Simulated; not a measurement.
The parent structure is AgI in the zinc blende structure (space group F-43m, No. 216; a = 6.628 Å).

(Cell as relaxed with PBE.)

Levels (PAW): PBE (420 eV, spin-orbit coupling left out); PBEsol (420 eV, no spin-orbit coupling).

Each level relaxes its own structure.

```csv
base,PBE,PBEsol
volume per atom,36.39 Å³,33.54 Å³
lattice parameter a,662.8 pm,645.0 pm
band gap,1.34 eV,1.20 eV
```

It is then changed as follows: full substitution Ag → Cd, then cell and atoms are relaxed.

```tsv
quantity	PBE	PBEsol
shortest interatomic distance	317.3 pm	308.3 pm
band gap	zero	zero
```

PBE's shortest interatomic distance lies 9.0 pm above PBEsol's (2.9 %); the two agree on the band gap. Neither level is exact; PBEsol is the comparison here, not a measurement.

Spin-orbit coupling, missing from the scalar runs, can matter with I. No phonon test of stability was made. As relaxed here, CdI is a hypothetical phase, not in the database extracts checked. All final runs are without spin polarisation. An odd electron count without spin: CdI.
